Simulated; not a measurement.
An input (PBE (PAW; 420 eV plane waves; no SOC), earlier PAW set):

Input:
```yaml
crystal:
  lattice:
    - [0, 3.1297955124, 3.1297955124]
    - [3.1025662914, 0, 3.1297955124]
    - [3.1025662914, 3.1297955124, 0]
  atoms:
    - { symbol: Se, position: [0.75, 0.75, 0.75] }
    - { symbol: Hg, position: [0, 0, 0] }
basis: { ecutwfc: 420, ecutrho_ratio: 4, xc_grid: 2, fft_grid_basis: typed }
kpoints: { mp_grid: { grid: [13, 13, 13] } }
hamiltonian:
  xc: pbe
  dispersion: none
  pseudopotentials: { paw: { folder: ./paw }, kind: paw }
scf: { occupations: { method: fermi_dirac, width: 0.05 }, convergence: { dr2_threshold: 0.0000000002 } }
relax: { f_tol: 0.005, max_steps: 50 }
output: { forces: true, stress: true }
checkpoint: { write: state.ck, write_every: 1000 }
```

**Question.** Which symmetry and how many k-points will the program report, and about how many plane waves at Γ?

**Answer.** Space group I-4m2 (ITA 119) with 8 operations, k-points 196 of 2197, and 1235 plane waves at Γ.

**Question.** And the final pressure?

**Answer.** 0.38 GPa (compression positive).

The cells carry an imposed strain or load. Stability against distortions was not tested. All final runs are without spin polarisation. The cell was made from HgSe in the zinc blende structure (space group F-43m, No. 216) by this change: uniaxial strain ε_xx = −0.87 %.
